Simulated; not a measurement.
A15 Cr₃Si was calculated with r²SCAN-D4 (PAW).

Settings: plane-wave cutoff 560 eV, 12×12×12 k mesh, Fermi–Dirac smearing 0.05 eV, no spin polarisation, scalar-relativistic PAW data made under PBE.

Pressure at four volumes; x = ln(V/11.154 Å³). One pressure is withheld.

```json
[
 {"V (Å³/atom)": "10.485", "x": "-0.0619", "P (GPa)": "19.19"},
 {"V (Å³/atom)": "11.154", "x": "0.0000", "P (GPa)": "-0.02"},
 {"V (Å³/atom)": "11.600", "x": "0.0392", "P (GPa)": "-9.87"},
 {"V (Å³/atom)": "11.823", "x": "0.0582", "P (GPa)": "?"}
]
```

### Question
Pass a parabola P(x) through the three rows shown, estimate the bulk modulus and its pressure derivative near zero pressure, and predict the withheld pressure.

### Answer
Slopes between the rows: (-0.02 − (19.19))/(0.0000 − (-0.0619)) = -310.34 and (-9.87 − (-0.02))/(0.0392 − (0.0000)) = -251.28 GPa. Their difference over the span 0.1011 is c = 59.06/0.1011 = 584.2 GPa, so P(x) = 19.19 + (-310.34)(x − (-0.0619)) + 584.2 (x − (-0.0619))(x − (0.0000)). At the middle row B = −dP/dx = −[-310.34 + 584.2 × 0.0619] = 274.2 GPa, and B′ = dB/dP = 2c/B = 4.3. At x = 0.0582 the parabola gives -14.00 GPa; the run gives -14.08 GPa. The Birch–Murnaghan fit to the energies at all volumes has B0 = 273 GPa and B′ = 4.2.
